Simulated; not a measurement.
Si, response to strain

The parent structure is Si in the diamond structure (space group Fd-3m, No. 227; a = 5.402 Å). Axes: x, y, z lie along the cube axes.

Strains are applied to the cell and any free atomic positions relax.

All numbers come from LDA, no spin-orbit coupling.

Notes on the quantities. energy relative to the base: free energy F.

```tsv
variant	band gap	gap character	energy relative to the base	smallest direct gap
base	0.45 eV	–	0 meV/atom	2.53 eV
tensor shear ε_xy = +2.00 %	0.08 eV	indirect, Γ → X	+7.4 meV/atom	2.11 eV
tensor shear ε_xy = +1.14 %	0.28 eV	indirect, Γ → k = (0.455, 0.455, 0) in the run's primitive reciprocal basis	+2.4 meV/atom	2.29 eV
tensor shear ε_xy = +0.29 %	0.42 eV	indirect, Γ → Γ–X (80 % along)	+0.2 meV/atom	2.47 eV
tensor shear ε_xy = +1.71 %	0.15 eV	indirect, Γ → X	+5.4 meV/atom	2.17 eV
tensor shear ε_xy = +0.57 %	0.39 eV	indirect, Γ → k = (0.455, 0.455, 0) in the run's primitive reciprocal basis	+0.6 meV/atom	2.41 eV
tensor shear ε_xy = +0.86 %	0.34 eV	indirect, Γ → k = (0.455, 0.455, 0) in the run's primitive reciprocal basis	+1.4 meV/atom	2.35 eV
tensor shear ε_xy = +1.43 %	0.22 eV	indirect, Γ → X	+3.8 meV/atom	2.23 eV
```

Whether these cells are dynamically stable was not tested. The zero or small gap of Si under tensor shear ε_xy = +2.00 %, Si under tensor shear ε_xy = +1.14 %, Si under tensor shear ε_xy = +1.71 % and Si under tensor shear ε_xy = +1.43 % can change with the level of theory. Labels are those of the standard path for the cell's own space group.
